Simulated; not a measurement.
The reference is CsBr in the CsCl type structure (space group Pm-3m, No. 221).

```yaml
crystal:
  lattice:
    - [4.38897, 0.00000, 0.00000]
    - [0.00000, 4.38897, 0.00000]
    - [0.00000, 0.00000, 4.38897]
  atoms:
    - { symbol: Cs, position: [0.00000, 0.00000, 0.00000] }
    - { symbol: Br, position: [0.50000, 0.50000, 0.50000] }
```

Cartesian axes are those of the cell as printed.

Computed with DFT with PBE, PAW potentials and a 420 eV plane-wave cutoff, scalar-relativistic without spin-orbit coupling.

Strains are applied to the cell and any free atomic positions relax; under biaxial strain the out-of-plane vector relaxes too.

One change was made to it. Results:

The band gap falls by 0.074 eV (4.26 eV → 4.18 eV); the smallest direct gap shrinks by 0.07 eV (4.28 eV → 4.21 eV).

### Question
Which of these changes matches the shifts?
(A) biaxial strain +3.08 %, plane normal [001], relaxed out of plane
(B) biaxial strain −1.75 %, plane normal [110], relaxed out of plane
(C) biaxial strain −2.12 %, plane normal [110], relaxed out of plane
(D) biaxial strain +4.18 %, plane normal [001], relaxed out of plane
(E) biaxial strain +1.34 %, plane normal [110], relaxed out of plane

### Answer
E, biaxial strain +1.34 %, plane normal [110], relaxed out of plane. For comparison, the band gap in the other runs: biaxial strain −1.75 %, plane normal [110], relaxed out of plane gives 4.29 eV; biaxial strain +4.18 %, plane normal [001], relaxed out of plane gives 3.87 eV; biaxial strain −2.12 %, plane normal [110], relaxed out of plane gives 4.30 eV; biaxial strain +3.08 %, plane normal [001], relaxed out of plane gives 3.97 eV.

Stability against distortions was not tested.
